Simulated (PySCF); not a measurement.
PySCF 2.14.0, HF/def2-svp: Si(Cl)(Me)(SMe)2 (CS[Si](C)(Cl)SC), 16 atoms. The geometry is a generated start, not checked to be a minimum at this level.

| Property | Result |
|---|---|
| task | energy and gradient |
| basis | def2-svp |
| mol.max_memory | 7000 MB |
| mf.init_guess | minao (default) |
| mf.DIIS | CDIIS (default) |
| mf.diis_space | 8 (default) |
| mf.conv_tol | 1e-09 (default) |
| basis functions (reference run) | 159 |

```xyz
16

C      2.0919    -1.6559     0.5527
S      1.2515    -0.1820     1.2205
Si     0.3938     0.6206    -0.5988
C     -0.3240     2.3175    -0.1575
Cl     1.7923     0.7532    -2.0546
S     -1.1050    -0.7551    -1.3376
C     -2.2055    -0.8075     0.1143
H      2.5541    -2.1562     1.3959
H      2.8494    -1.3428    -0.1611
H      1.3652    -2.3068     0.0766
H     -1.0033     2.2551     0.6873
H     -0.8610     2.7440    -0.9987
H      0.4760     2.9979     0.1108
H     -1.6344    -1.0661     1.0014
H     -2.6904     0.1557     0.2355
H     -2.9508    -1.5717    -0.0868
```

The reference run uses exact four-centre integrals. Single runs; times are not shown.

Settings tried, all else as in the reference:
- density fitting of J alone, exact K
- density fitting
- density fitting, auxbasis = def2-universal-jfit
- density fitting, auxbasis = autoaux

Sort the settings: which keep to the reference within 1.0 meV/atom in energy, 10 meV/Å in forces (largest component), and which don't?

Within it: density fitting; density fitting of J alone, exact K. At the edge (between 0.75 and 1.33 times the tolerance): density fitting, auxbasis = autoaux. Outside: density fitting, auxbasis = def2-universal-jfit.

```csv
setting,energy against the reference,difference in forces (largest component)
density fitting,+0.25 meV/atom,0.79 meV/Å
"density fitting of J alone, exact K",−0.28 meV/atom,0.54 meV/Å
"density fitting, auxbasis = autoaux",+0.88 meV/atom,7.3 meV/Å
"density fitting, auxbasis = def2-universal-jfit",+14000 meV/atom,5400 meV/Å
```

Total energies are compared; such shifts often cancel in part in energy differences. def2-universal-jfit is made for Coulomb alone and misses functions that exchange needs. Also tried and not ranked: density fitting, auxbasis = def2-universal-jkfit (same energy as a listed run); COSX exchange (sgx_fit, pjs) with fitted J, mf.with_df.grids_level_i = 1, mf.with_df.grids_level_f = 1 (gradient came out as NaN); COSX exchange (sgx_fit, pjs) with fitted J, mf.with_df.grids_level_i = 1, mf.with_df.grids_level_f = 2 (default) (gradient came out as NaN); COSX exchange (sgx_fit, pjs) with fitted J, mf.with_df.grids_level_i = 1, mf.with_df.grids_level_f = 3 (gradient came out as NaN); COSX exchange (sgx_fit, pjs) with fitted J, mf.with_df.grids_level_i = 1, mf.with_df.grids_level_f = 4 (gradient came out as NaN). The tolerance is a choice made for this comparison.
